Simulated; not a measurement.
A junction of MgSe and CdSe (zinc blende or diamond type) with the (001) plane, the lattice of CdSe, plain interfaces has a valence offset of +0.60 eV and a conduction offset of -1.26 eV (CdSe less MgSe; cell of 6/6 layers).

Plane-wave PAW runs of the program at 420 eV without spin–orbit coupling: superlattices relaxed at PBE give the line-up of the potential, and HSE06 the edges of the strained bulks, on coarser meshes and at the points of PBE's edges. Conduction edges are the lowest valleys, and lattices are PBE's, which mostly lie over measured ones. Materials are held in the type named, stable or not, and perovskites are cubic and untilted by symmetry.

The pair is picked from cases where an offset moves by 0.05 eV or more; larger jumps than 0.2 eV per 1 % of strain, or 0.6 eV, are left out as doubtful line-ups.

**Question.** How do they change on going to the lattice of MgSe, all else kept?

**Answer.** The valence offset moves by +0.25 eV to +0.85 eV, and the conduction offset stays within 0.05 eV, at -1.29 eV.
